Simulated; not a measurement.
Cs2AgBiBr6: response to strain

The parent structure is Cs$_{2}$AgBiBr$_{6}$ (space group Fm-3m, No. 225; a = 11.187 Å). Axes: x, y, z lie along the cube axes.

Strains are applied to the cell and any free atomic positions relax.

Computed with PBEsol, no spin-orbit coupling.

| uniaxial strain ε_zz (%) | band gap (eV) |
|---|---|
| -3 | 0.91 |
| -2.25 | 0.95 |
| -1.5 | 1.00 |
| -0.75 | ? |
| 0 | 1.10 |

### Question
Fit E_g = E₀ + Dε (ε in %) to the rows shown and predict the withheld row.

### Answer
Least squares on the printed values gives E₀ = 1.10 eV, D = 64.0 meV per % of strain (largest residual 0.00 eV); this predicts 1.05 eV, and the run gives 1.05 eV, in agreement.

Spin-orbit coupling, missing from the scalar runs, can matter with Bi. Whether these cells are dynamically stable was not tested.
